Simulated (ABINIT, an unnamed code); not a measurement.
An unnamed-code input for a self-consistent single point of ZnGeP2 (I-42d, 8 atoms in the cell) (DFT, PBE, plane waves, default PAW files):

Unnamed-code input:
```yaml
crystal:
  lattice:
    - [-2.70273600, 2.70273600, 5.32828500]
    - [2.70273600, -2.70273600, 5.32828500]
    - [2.70273600, 2.70273600, -5.32828500]
  atoms:
    - { symbol: Zn, position: [0.75000000, 0.25000000, 0.50000000] }
    - { symbol: Zn, position: [0.00000000, 0.00000000, 0.00000000] }
    - { symbol: Ge, position: [0.25000000, 0.75000000, 0.50000000] }
    - { symbol: Ge, position: [0.50000000, 0.50000000, 0.00000000] }
    - { symbol: P, position: [0.12956000, 0.62500000, 0.00456000] }
    - { symbol: P, position: [0.37500000, 0.37956000, 0.50456000] }
    - { symbol: P, position: [0.62044000, 0.12500000, 0.99544000] }
    - { symbol: P, position: [0.87500000, 0.87044000, 0.49544000] }
kpoints:
  mp_grid: { grid: [5, 5, 5] }
hamiltonian:
  xc: pbe
  pseudopotentials: { kind: paw }
scf:
  occupations: { method: fermi_dirac, width: 0.02 }
output:
  forces: true
  eigenvalues: true
  stress: true
```

Problem. Translate this input to ABINIT.

Solution. This is the input that was run; spellings and numerical settings could be chosen otherwise.

```
# ZnGeP2, JTH v2.0 PBE PAW
pp_dirpath "./"
pseudos "Zn.GGA_PBE-JTH.xml, Ge.GGA_PBE-JTH.xml, P.GGA_PBE-JTH.xml"
acell 3*1.0
rprim
        -5.1074308272    5.1074308272   10.0689993640
         5.1074308272   -5.1074308272   10.0689993640
         5.1074308272    5.1074308272  -10.0689993640
natom 8
ntypat 3
znucl 30 32 15
typat 1 1 2 2 3 3 3 3
xred
         0.7500000000    0.2500000000    0.5000000000
         0.0000000000    0.0000000000    0.0000000000
         0.2500000000    0.7500000000    0.5000000000
         0.5000000000    0.5000000000    0.0000000000
         0.1295600000    0.6250000000    0.0045600000
         0.3750000000    0.3795600000    0.5045600000
         0.6204400000    0.1250000000    0.9954400000
         0.8750000000    0.8704400000    0.4954400000
ecut 30
pawecutdg 60
ixc 11
occopt 3
tsmear 0.02 eV
nband 46
kptopt 1
ngkpt 5 5 5
nshiftk 1
shiftk 0 0 0
nstep 100
tolvrs 1.0e-10
prtwf 0
prtden 0
```

Basis, cutoffs, solver keys and any potentials are the target program's own. This input uses DFT, PBE, plane waves, PAW (JTH v2.0 PBE PAW).

The starting cell comes from a database of computed structures (which also holds hypothetical and non-ambient phases and stackings), without a prior relaxation at this level. Its lattice was rescaled by a random factor within 2.5 % of one.
